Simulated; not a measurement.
# Energy from pressure between two volumes: BN (R3m, 2 atoms in the cell)

```
BN
1.0
    0.00000     1.79846     1.79846
    1.79846     0.00000     1.79846
    1.79846     1.79846     0.00000
B N
1 1
Direct
  0.00803   0.00803   0.00803
  0.25000   0.25000   0.25000
```

Level of theory: PBE (plane waves, PAW).

Settings: basis.ecutwfc = 1010 eV; kpoints.mp_grid.grid = 12 12 12; hamiltonian.xc = pbe; hamiltonian.pseudopotentials = {kind: paw} (the program's default PAW files); scf.occupations.method = fermi_dirac; scf.occupations.width = 0.02 eV. This cutoff ends a ladder whose last two steps agree within 1 meV/atom.

The second cell is the first with its lattice scaled by 0.98, at the same fractional positions.

The starting cell has typed, rounded lattice constants, without a prior relaxation at this level. Its lattice was rescaled by up to half a per cent. One atom was moved a little off its site on purpose. Forces in the first cell exceed 1 eV/Å. The program's pressure includes its estimate of the finite-basis (Pulay) stress.

| cell | volume (Å³/atom) | pressure (GPa) | F less the first cell's (meV/atom) |
|---|---|---|---|
| first | 5.8171 | 9.78 | 0.00 |
| second | 5.4750 | 37.22 | ? |

### Question
Estimate the energy of the second cell from the pressures, and the bulk modulus between the two volumes.

### Answer
With P = −dF/dV, the trapezoid gives ΔF ≈ −(P₁ + P₂)/2 · ΔV = −(23.500 GPa) · (-0.3421 Å³) = 50.18 meV/atom (1 eV/Å³ = 160.22 GPa). The modulus at fixed fractional positions is B = −ΔP/Δln V = 453 GPa, a mean over the interval; zero pressure lies outside it, so this is not the modulus at equilibrium. P(V) is curved, so the trapezoid lies high by about |ΔV|³·B·(1 + B′)/(12·V̄²) = 1.48 meV/atom for an assumed B′ = 4, which leaves 48.70 meV/atom. The runs gave 48.85 meV/atom, a miss of 0.15 meV/atom. Cases were kept where this miss is small, so the page shows the method and is no test of it.

Left out of this page: 15 runs of the series outside the window shown, repeating another row's setting, or not comparable.

Keys are those of the program.
